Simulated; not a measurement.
Si (P6₃/mmc, No. 194, 4 atoms in the cell; start mp-165; another form than the element's usual one), treated with G0W0@PBEsol+SOC (unnamed code hard PAW, contour deformation, complete-basis limit, spin–orbit shift from PBEsol).

Run with largest k mesh 12×12×4 (not extrapolated in the mesh).

Cell (relaxed with PBEsol):

Space group P6₃/mmc (No. 194); a = 3.8297 Å, b = 3.8297 Å, c = 6.3161 Å, α = 90.00°, β = 90.00°, γ = 120.00°

```
atom  site  symmetry       x       y       z
----  ----  --------  ------  ------  ------
Si      4f       3m.  0.3333  0.6667  0.0626
```

Question: What does this level give for the band gap?

Answer: 
* **band gap**: 0.93 eV

Note: the correction to the complete basis was taken at k points off the band edges; spin–orbit coupling enters as the shift of the gap found with a semilocal functional.

The computed numbers hold no vibrational or temperature effects.

A start named mp-… is a Materials Project structure, which need not be a measured phase.
